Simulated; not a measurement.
# Carrier properties of Se (P3_121)

Given:

```yaml
crystal:
  lattice:
    - [4.06542, 0.00000, 0.00000]
    - [-2.03271, 3.52075, 0.00000]
    - [0.00000, 0.00000, 5.13021]
  atoms:
    - { symbol: Se, position: [0.24743, 0.00000, 0.33333] }
    - { symbol: Se, position: [0.00000, 0.24743, 0.66667] }
    - { symbol: Se, position: [0.75257, 0.75257, 0.00000] }
```

Computed with PBE+D3BJ, rigid bands (plane waves, PAW, scalar-relativistic). Condition of this run: functional PBE, cell relaxed with it. Cell: cell and atoms relaxed with PBE+d3bj.

| Property | Value |
|---|---|
| band gap | 0.47 eV |
| electron conductivity mass (300 K, dilute) | 0.135 (x), 0.135 (y), 0.109 (z) mₑ |
| effective density of states N_c (300 K) | 1.9e18 cm⁻³ |
| density-of-states mass, electrons | 0.181 mₑ |
| Seebeck coefficient, n-type 1e19 cm⁻³, 300 K | -112 μV/K |

Rigid bands; masses and Seebeck coefficients take one relaxation time τ for all states and one kind of carrier; polarons and phonon drag are left out. Spin-orbit coupling is left out. Geometry: cell and atoms relaxed with PBE+D3(BJ).
